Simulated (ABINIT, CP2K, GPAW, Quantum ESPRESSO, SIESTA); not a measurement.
# Code comparison for Ba (Im-3m, 1 atom in the cell)

Self-consistent single point, at a second geometry (lattice scaled by 0.98). First geometry:

```xyz
1
Lattice="-2.5080 2.5080 2.5080 2.5080 -2.5080 2.5080 2.5080 2.5080 -2.5080" Properties=species:S:1:pos:R:3 pbc="T T T"
Ba     0.0000     0.0000     0.0000
```

Shared settings, as Quantum ESPRESSO writes them: occupations = smearing; smearing = gaussian; degauss = 0.0073499 Ry; K_POINTS = automatic 8 8 8 0 0 0. Potentials and cutoffs stand in the table.

```tsv
code	model	ΔF from the first geometry (meV/atom)	pressure (GPa)	cutoff
ABINIT	PBE, norm-conserving pseudopotentials (PseudoDojo nc-sr-05 PBE standard)	5.8	0.56	56 Ry
Quantum ESPRESSO	PBE, PSlibrary PAW (PBE) pseudopotentials	6.5	0.60	45 Ry
CP2K	PBE, GPW, DZVP-MOLOPT-SR-GTH basis, GTH-PBE potentials (GTH_POTENTIALS)	35.3	1.81	grid 500 Ry
SIESTA	GGA PBE, numerical atomic orbitals DZP, PseudoDojo PBE standard norm-conserving potentials (rewritten from UPF to PSML)	159.0	7.94	grid 400 Ry
GPAW	PBE, GPAW PAW datasets PBE (gpaw-data 1.0.1)	7.2	0.62	600 eV
```

The spread over the programs that give each value: ΔF from the first geometry within 153.2 meV/atom; pressure within 7.38 GPa.

CP2K and SIESTA use small atom-centred bases, whose incompleteness enters pressures, forces and empty levels differently from a plane-wave cutoff. In the pressure, CP2K (by 1.21) and SIESTA (by 7.34) lie more than 1 GPa from the median of the plane-wave programs.

The starting cell has typed, rounded lattice constants, without a prior relaxation at this level. Its lattice was rescaled by a random factor within 2.5 % of one. For this run, on top of that: lattice scaled by 0.98.

Left out of this page: Elk and FLEUR (not drawn, or without a comparable value).
